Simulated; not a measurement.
Element substitutions in CdSe

The parent structure is CdSe in the wurtzite structure (space group P6_3mc, No. 186; a = 4.3401 Å, c = 7.0788 Å).

Each row replaces one element on all its sites; cell and atoms are relaxed.

Level of theory: Kohn–Sham DFT with the r2SCAN functional, run with PAW and 500 eV plane waves, no SOC.

```csv
case,volume per atom,space group
base,28.87 Å³,P6_3mc (No. 186)
Se → Ge,?,?
Cd → Cu,?,P6_3mc (No. 186)
Se → As,?,P6_3mc (No. 186)
```

Task: Some entries are withheld; estimate them.

Result: 
- Se → Ge, volume per atom: 26.46 Å³
- Se → Ge, space group: P6_3/mmc (No. 194)
- Cd → Cu, volume per atom: 20.11 Å³
- Se → As, volume per atom: 26.66 Å³

No phonon test of stability was made. As relaxed here, CdGe, CuSe and CdAs are hypothetical phases, not in the database extracts checked. All final runs are without spin polarisation. CdGe left the wurtzite type on relaxing: its layers became flat and each atom has five near neighbours. CdAs kept wurtzite's four neighbours per atom, but its cell shrank along a and stretched along c.
